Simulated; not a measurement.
The parent structure is TlCl in the CsCl type structure (space group Pm-3m, No. 221).

```yaml
crystal:
  lattice:
    - [3.76921, 0.00000, 0.00000]
    - [0.00000, 3.76921, 0.00000]
    - [0.00000, 0.00000, 3.76921]
  atoms:
    - { symbol: Tl, position: [0.00000, 0.00000, 0.00000] }
    - { symbol: Cl, position: [0.50000, 0.50000, 0.50000] }
```

Cartesian axes are those of the cell as printed.

Calculations: PBEsol/PAW, no spin-orbit coupling.

One thing is altered: the cell is scaled by 1.0150 in all directions; the atoms relax in the strained cell.

Q: Predict the stress tensor and what it implies for the stiffness.

A: Stress of the strained cell less that of the base (GPa, compression positive):
```
  -1.19    0.00    0.00
   0.00   -1.19    0.00
   0.00    0.00   -1.19
```

Then B = −ΔP/(ΔV/V₀) with ΔV/V₀ = 0.0457 gives secant stiffness values (nonlinear terms included at this strain): B ≈ 26 GPa.

As a check, the harmonic strain energy −½ V₀ Δσ:ε is 4.5 meV/atom; the computed energy rise is 4.8 meV/atom.

No phonon test of stability was made.
